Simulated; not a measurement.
# GaN: element substitutions

The parent structure is GaN in the zinc blende structure (space group F-43m, No. 216; a = 4.549 Å).

Each row replaces one element on all its sites; cell and atoms are relaxed.

Levels (PAW, earlier PAW set): PBE (420 eV, no spin-orbit coupling); PBEsol (420 eV, no spin-orbit coupling).

The base cell above is that of PBE; each level relaxes its own structures.

```json
[
 {"case": "N → Sb", "band gap, PBE": "zero", "band gap, PBEsol": "zero"},
 {"case": "Ga → B", "band gap, PBE": "4.46 eV", "band gap, PBEsol": "4.29 eV"},
 {"case": "Ga → Al", "band gap, PBE": "3.31 eV", "band gap, PBEsol": "3.19 eV"}
]
```

The two levels differ by at most about 0.16 eV. They put the cases in the same order.

Spin-orbit coupling, missing from the scalar runs, can matter with Sb. No phonon test of stability was made. The final runs are not spin-polarised. This is not the structure that GaN has at room temperature and ambient pressure. This is not the structure that AlN has at room temperature and ambient pressure. The zero or small gap of GaSb can change with the level of theory.
